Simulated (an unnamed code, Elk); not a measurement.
An Elk input for a self-consistent single point of YN (P-6m2, 2 atoms in the cell) (DFT, PBEsol, all-electron FP-LAPW, Elk's shipped species files, default APW+lo basis):

```
tasks
  0

xctype
  22

stype
  0

swidth
  0.00367493

maxscl
  100

scale
  6.360062137

avec
    1.0000000000    0.0000000039    0.0000000000
   -0.5000000034    0.8660254018    0.0000000000
    0.0000000000    0.0000000000    0.9101973057

atoms
  2
  'Y.in'
  1
  0.6666666667  0.3333333333  0.0000000000    0.0 0.0 0.0
  'N.in'
  1
  0.0000000000  0.0000000000  0.5000000000    0.0 0.0 0.0

ngridk
  15 15 14
```

Give the unnamed-code input for the same structure, mesh, smearing and functional.

This is the input that was run; spellings and numerical settings could be chosen otherwise.

Unnamed-code input:
```yaml
crystal:
  lattice:
    - [3.36560000, 0.00000000, 0.00000000]
    - [-1.68280000, 2.91469500, 0.00000000]
    - [0.00000000, 0.00000000, 3.06336000]
  atoms:
    - { symbol: Y, position: [0.66666700, 0.33333300, 0.00000000] }
    - { symbol: N, position: [0.00000000, 0.00000000, 0.50000000] }
kpoints:
  mp_grid:
    grid: [15, 15, 14]
hamiltonian:
  xc: pbesol
  pseudopotentials:
    paw: { folder: ./paw }
    kind: paw
scf:
  occupations:
    method: gaussian
    width: 0.0073 Ry
output:
  forces: true
  eigenvalues: true
  stress: true
```

Basis settings and potentials, where a program has them, do not carry over. This input uses DFT, PBEsol, plane waves, PAW files made with PBE. The width in Ry is rounded to four decimals.

The starting cell comes from a database of computed structures (which also holds hypothetical and non-ambient phases and stackings), without a prior relaxation at this level.
